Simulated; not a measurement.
# (GaAs)n/(InP)m (111) superlattices, zinc blende type

Atoms and period relaxed at a fixed in-plane lattice; gaps on the mesh and listed points. Materials are held in the type named, stable or not.

All values below come from PBE (plane waves to 420 eV, PAW). No spin–orbit coupling; PBE gaps are too small against experiment.

```
n/m      in-plane lattice  period (Å)  PBE gap (eV)
-------  ----------------  ----------  ------------
(1) 4/5              GaAs       30.88          0.00
(2) 4/5                Ge       30.83          0.00
(3) 2/1               InP       10.01          0.00
(4) 3/3               InP       20.16          0.00
(5) 4/5               InP  (withheld)          0.00
```

Task: Fill in the missing entries.

Result: 
- (5) 4/5, period (Å): 30.32
